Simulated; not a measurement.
## A computed series for CsH: element substitutions

Start from CsH in the CsCl type structure (space group Pm-3m, No. 221; a = 3.855 Å; a model cell, its experimental status unchecked).

Each row replaces one element on all its sites; cell and atoms are relaxed.

Levels (PAW): PBE (420 eV, without spin-orbit coupling); r2SCAN (500 eV, no spin-orbit coupling).

The base cell above is that of PBE; each level relaxes its own structures.

```json
[
 {"case": "Cs → La", "band gap, PBE": "zero", "band gap, r2SCAN": "zero"},
 {"case": "H → Rb", "band gap, PBE": "zero", "band gap, r2SCAN": "zero"},
 {"case": "Cs → Li", "band gap, PBE": "0.71 eV", "band gap, r2SCAN": "1.12 eV"},
 {"case": "H → K", "band gap, PBE": "zero", "band gap, r2SCAN": "zero"}
]
```

The two levels differ by at most about 0.41 eV. They put the cases in the same order.

No phonon test of stability was made. As relaxed here, LaH, CsRb, LiH and CsK are hypothetical phases, not in the database extracts checked. The final runs are not spin-polarised.
